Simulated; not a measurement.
# A computed series for Li2S: pressure series

The parent structure is Li$_{2}$S in the anti-fluorite structure (space group Fm-3m, No. 225; a = 5.6549 Å).

Cell and atoms are relaxed at each pressure.

Calculations: PBEsol/PAW, scalar-relativistic without spin-orbit coupling.

```tsv
pressure (GPa)	band gap (eV)
-2	3.24
-1	3.22
0	3.20
0.3	3.20
0.7	3.19
1.5	?
5	3.11
7.5	3.07
10	3.02
```

Question: Fit E_g = E₀ + αP + βP² to the rows shown and predict the withheld row.

Answer: Least squares on the printed values gives E₀ = 3.20 eV, α = -18.1 meV/GPa, β = -0.0025 meV/GPa² (largest residual 0.00 eV); this predicts 3.18 eV, and the run gives 3.18 eV, in agreement.

Load acts through the strain it causes; cell and atoms are relaxed under it. Whether these cells are dynamically stable was not tested. No other phases were tried under pressure.
